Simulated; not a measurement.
Start from BeSe in the zinc blende structure (space group F-43m, No. 216; a = 5.178 Å). Axes: x, y, z lie along the cube axes.

All numbers come from PBE (plane waves to 420 eV, PAW, no SOC).

Strains are applied to the cell and any free atomic positions relax.

One change was made to it. Results:

```csv
quantity,base,after
shortest interatomic distance,2.242 Å,2.249 Å
"valence-band top at Γ (three highest levels, from the VBM)","0.00, 0.00, 0.00 eV","0.00, 0.00, -0.05 eV"
```

**Question.** Which change produced these results?
(A) uniaxial strain ε_zz = −1.50 %
(B) uniaxial strain ε_zz = +3.00 %
(C) uniaxial strain ε_zz = +1.00 %
(D) uniaxial strain ε_zz = +2.50 %
(E) uniaxial strain ε_zz = −2.00 %

**Answer.** C, uniaxial strain ε_zz = +1.00 %. For comparison, the valence-band top at Γ in the other runs: uniaxial strain ε_zz = −1.50 % gives 0.00, -0.08, -0.08 eV; uniaxial strain ε_zz = +3.00 % gives 0.00, 0.00, -0.16 eV; uniaxial strain ε_zz = −2.00 % gives 0.00, -0.11, -0.11 eV; uniaxial strain ε_zz = +2.50 % gives 0.00, 0.00, -0.13 eV.

The levels and masses belong to the bands next to the band gap. Whether these cells are dynamically stable was not tested.

The program is an electronic-structure code.
